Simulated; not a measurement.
# Migration barriers: interstitial As in silicon strained by -1.5 % along x and y, z held, charge state +1

Consider interstitial As in silicon strained by -1.5 % along x and y, z held, charge state +1. All values below come from PBE, PAW (plane waves to 420 eV).

64-site cell at the strained lattice (strain from the relaxed PBE one, atoms relaxed), a 2×2×2 k-point mesh shifted by half a step, smearing 0.01 eV, spin-restricted, no finite-size correction. Static, classical nuclei. The charge state is imposed; whether it is stable for some Fermi level was not computed. Sites that were not tried may lie lower.

Barriers: single points on a 3×3×3 k-point mesh shifted by half a step at the bands' geometries.

| Route | Start site over the lowest site run (eV) | Hop (Å) | Forward barrier (eV) | Backward barrier (eV) | Neighbours at the start | Neighbours at the saddle | Saddle order | Forward, on the band's own sampling (eV) |
|---|---|---|---|---|---|---|---|---|
| a concerted move, in which Si travels most | 0.13 | 1.50 | 0.21 | 0.35 | As at 2.43; 2 Si at 2.33, Si at 2.54, Si at 2.55 Å | As at 2.28; Si at 2.27, Si at 2.32, Si at 2.59 Å | not checked | 0.21 |
| As moves alone to another site | 0.13 | 1.91 | 0.60 | 0.60 | 5 Si at 2.43, Si at 2.44 Å | Si at 2.27, 2 Si at 2.39, 2 Si at 2.88, 4 Si at 2.89 Å | not checked, on a symmetry element | 0.57 |

Paths come from CI-NEB runs. Of the routes that converged and passed our checks, the lowest saddle point lies 0.35 eV above the lowest of the sites run (a concerted move, in which Si travels most); other sites, such as split forms, and other routes may lie lower. A band can be held on a symmetry element, so unchecked saddle points there may be too high.

The whole set of runs took about 6 core-hours (a rough figure).
